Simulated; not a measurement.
**A computed series for KF: response to strain**

Start from KF in the rock salt structure (space group Fm-3m, No. 225; a = 5.421 Å). Axes: x, y, z lie along the cube axes.

Strains are applied to the cell and any free atomic positions relax.

The values are results of PBE (PAW; 420 eV plane waves; scalar-relativistic without spin-orbit coupling), not measurements.

Candidates:
(a) isotropic strain +4.05 %
(b) isotropic strain −3.00 %
(c) tensor shear ε_yz = +0.99 %
(d) uniaxial strain ε_yy = +0.78 %
(e) isotropic strain +4.79 %

Base values:

```
Item       Result
--------  -------
Band gap  5.96 eV
```

Q: Order them by band gap, lowest first.

A: (e) isotropic strain +4.79 % (5.31 eV), (a) isotropic strain +4.05 % (5.40 eV), (d) uniaxial strain ε_yy = +0.78 % (5.92 eV), (c) tensor shear ε_yz = +0.99 % (5.95 eV), (b) isotropic strain −3.00 % (6.44 eV)

Whether these cells are dynamically stable was not tested.
